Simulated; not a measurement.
## A computed series for KNbO3: pressure series

Start from KNbO₃ (space group P4mm, No. 99; a = 3.975 Å, c = 4.108 Å).

Cell and atoms are relaxed at each pressure.

Computed with an electronic-structure code, r2SCAN, PAW, cutoff 500 eV, no spin-orbit coupling.

```json
[
 {"change": "base", "smallest direct gap": "2.90 eV", "shortest interatomic distance": "1.845 Å"},
 {"change": "pressure −2 GPa", "smallest direct gap": "2.91 eV", "shortest interatomic distance": "1.833 Å"},
 {"change": "pressure −1 GPa", "smallest direct gap": "2.90 eV", "shortest interatomic distance": "1.840 Å"},
 {"change": "pressure 1.8 GPa", "smallest direct gap": "2.91 eV", "shortest interatomic distance": "1.854 Å"},
 {"change": "pressure 4.2 GPa", "smallest direct gap": "2.91 eV", "shortest interatomic distance": "1.863 Å"},
 {"change": "pressure 9 GPa", "smallest direct gap": "2.91 eV", "shortest interatomic distance": "1.876 Å"},
 {"change": "pressure 18 GPa", "smallest direct gap": "2.87 eV", "shortest interatomic distance": "1.887 Å"},
 {"change": "pressure 30 GPa", "smallest direct gap": "2.89 eV", "shortest interatomic distance": "1.876 Å"},
 {"change": "pressure 45 GPa", "smallest direct gap": "2.96 eV", "shortest interatomic distance": "1.838 Å"},
 {"change": "pressure 60 GPa", "smallest direct gap": "3.02 eV", "shortest interatomic distance": "1.804 Å"}
]
```

Load acts through the strain it causes; cell and atoms are relaxed under it. Whether these cells are dynamically stable was not tested. Competing high-pressure phases were not computed. This is not the structure that KNbO3 has at room temperature and ambient pressure.
